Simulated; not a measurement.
Consider a 16-atom cell of (Zr,Nb)N started in the rock salt structure, site fractions Zr 0.750, Nb 0.250, short-range order -0.11 in the first shell of the mixed sites (0 is random, a negative value favours unlike neighbours), space group Cmmm at the end, an ordered arrangement that its symmetry holds. Its start:

```xyz
16
Lattice="0.0000 4.5581 4.5580 4.5581 0.0000 4.5580 4.5581 4.5581 0.0000" Properties=species:S:1:pos:R:3 pbc="T T T"
Nb     0.0000     0.0000     0.0000
Nb     2.2790     2.2790     0.0000
Zr     2.2790     0.0000     2.2790
Zr     4.5581     2.2790     2.2790
Zr     0.0000     2.2790     2.2790
Zr     2.2790     4.5581     2.2790
Zr     2.2790     2.2790     4.5580
Zr     4.5581     4.5581     4.5580
N      2.2790     2.2790     2.2755
N      4.5581     4.5581     2.2755
N      4.5623     2.2748     4.5580
N      6.8413     4.5538     4.5580
N      2.2748     4.5623     4.5580
N      4.5538     6.8413     4.5580
N      4.5581     4.5581     6.8405
N      6.8371     6.8371     6.8405
```

The mixing enthalpy is taken against the end members in the rock salt type (which need not be the stable form of NbN), relaxed in the same cell and mesh, with NbN held in the symmetric form, which may not be a minimum.

The numbers are results of PBE (plane waves to 420 eV, PAW), not measurements. No spin–orbit coupling; the runs are not spin-polarised. Its k-point mesh 5×5×5, Fermi–Dirac width 0.05 eV.

| end member | weight | volume per atom (Å³) |
|---|---|---|
| ZrN | 0.750 | 12.13 |
| NbN | 0.250 | 10.81 |

### Question
Predict the alloy's volume, bond lengths and mixing enthalpy.

### Answer
- volume per atom = 11.78 Å³
- N–Zr bonds = 2.276 Å on average, from 2.273 to 2.280 (36)
- N–Nb bonds = 2.273 Å on average, from 2.272 to 2.274 (12)
- mixing enthalpy per site of the mixed sublattice = 4 meV
- departure of the mean lattice parameter from Vegard's line = under 0.15 %, inside the noise of the relaxations
